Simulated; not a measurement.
Ba2ZnN2 (I4/mmm), PBEsol, rigid bands. Band gap 0.42 eV, N_c = 5.95e19 cm⁻³ and N_v = 1.36e20 cm⁻³ at 300 K, conductivity masses along y (a = (-2.06, 2.06, 6.40) Å; b = (2.06, -2.06, 6.40) Å; c = (2.06, 2.06, -6.40) Å) of 1.51 mₑ (electrons) and 0.694 mₑ (holes). Take k_BT = 0.02585 eV.

### Question
What thermal injection velocity √(2k_BT/πm) limits a ballistic channel along the direction named?

### Answer
4.38e6 cm/s for electrons and 6.46e6 cm/s for holes, a ratio of √(m_h/m_e) = 0.678, for dilute carriers.

### Question
Find the intrinsic carrier density and the intrinsic Fermi level.

### Answer
n_i = √(N_c N_v) exp(−E_g/2k_BT) = 9.00e19 × exp(−8.12) = 2.7e16 cm⁻³. The level lies (k_BT/2) ln(N_v/N_c) = 11 meV from mid-gap (positive towards the conduction band). Each 0.1 eV added to the gap lowers n_i by a factor of 6.9.

Rigid bands with the computed gap; masses take one relaxation time for all states. Spin-orbit coupling is left out; where it splits the top of the valence band, N_v and the p-type Seebeck coefficient come out somewhat high without it.

Formula and space group known from diffraction (Crystallography Open Database), not checked to be the room-temperature form: Ba2ZnN2 (I4/mmm).
